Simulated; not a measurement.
The reference is Sb in the A7 type structure (space group R-3m, No. 166; a = 4.329 Å, c = 11.350 Å (hexagonal axes); layered).

Calculations: r2SCAN+rVV10/PAW, scalar-relativistic without spin-orbit coupling, earlier PAW set.

For the base:

| Property | Result |
|---|---|
| Shortest interatomic distance | 2.920 Å |
| Density | 6.59 g/cm³ |

It is then changed as follows: full substitution Sb → V; the structure is relaxed again.

Tabulated Pauling electronegativity and covalent radius: Sb 2.05, 1.39 Å; V 1.63, 1.53 Å.

Q: Predict the new shortest interatomic distance and density.

A: The shortest interatomic distance decreases by 0.381 Å, from 2.920 Å to 2.539 Å; the density decreases by 0.34 g/cm³ (6.59 g/cm³ → 6.25 g/cm³).

Whether these cells are dynamically stable was not tested. As relaxed here, V is a hypothetical phase, not in the database extracts checked. Seeded moments were not kept for Sb → V. The final runs are not spin-polarised. V left the A7 type on relaxing: the layers merged into a rhombohedral structure with one atom per primitive cell (still R-3m), where each atom has six neighbours at 2.539 Å and six at 2.838 Å.
